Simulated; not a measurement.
## KMgF3, response to strain

Start from KMgF$_{3}$ in the cubic perovskite structure (space group Pm-3m, No. 221; a = 3.991 Å).

Strains are applied to the cell and any free atomic positions relax.

Computed with PBEsol, without spin-orbit coupling.

Notes on the quantities. energy relative to the base: free energy F.

```
case                      volume per atom  energy relative to the base  pressure
------------------------  ---------------  ---------------------------  --------
base                             12.72 Å³                   0 meV/atom  0.01 GPa
isotropic strain −3.00 %         11.61 Å³                 +26 meV/atom  8.13 GPa
isotropic strain −2.40 %         11.82 Å³                 +16 meV/atom  6.22 GPa
isotropic strain −1.80 %         12.04 Å³                +9.0 meV/atom  4.46 GPa
isotropic strain −1.20 %         12.26 Å³                +3.9 meV/atom  2.85 GPa
isotropic strain −0.60 %         12.49 Å³                +1.0 meV/atom  1.36 GPa
```

Stability against distortions was not tested.
